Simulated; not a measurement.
# CaAlSiH: pressure series

Consider CaAlSiH (space group P3m1, No. 156; a cell from a computed database, its experimental status unchecked).

```
CELL_PARAMETERS angstrom
      4.14289     0.00000     0.00000
     -2.07145     3.58785     0.00000
      0.00000     0.00000     4.69975
ATOMIC_POSITIONS crystal
  Ca 0.00000 0.00000 0.99974
  Al 0.66667 0.33333 0.45715
  Si 0.33333 0.66667 0.56590
  H  0.66667 0.33333 0.08390
```

Cell and atoms are relaxed at each pressure.

All numbers come from DFT with PBE, PAW potentials and a 420 eV plane-wave cutoff, without spin-orbit coupling.

| P (GPa) | V (Å³/atom) |
|---|---|
| -1.99 | 18.267 |
| -0.99 | 17.843 |
| 0.29 | 17.358 |
| 0.69 | 17.219 |
| 1.49 | 16.945 |
| 2.99 | 16.477 |
| 4.99 | 15.907 |

### Question
Fit a third-order Birch–Murnaghan equation of state.

### Answer
Least squares on P(V) = (3B₀/2)[(V₀/V)^(7/3) − (V₀/V)^(5/3)]·[1 + (3/4)(B₀′ − 4)((V₀/V)^(2/3) − 1)] gives V₀ = 17.47 Å³/atom, B₀ = 47 GPa and B₀′ = 2.6.

Load acts through the strain it causes; cell and atoms are relaxed under it. No phonon test of stability was made. No other phases were tried under pressure.
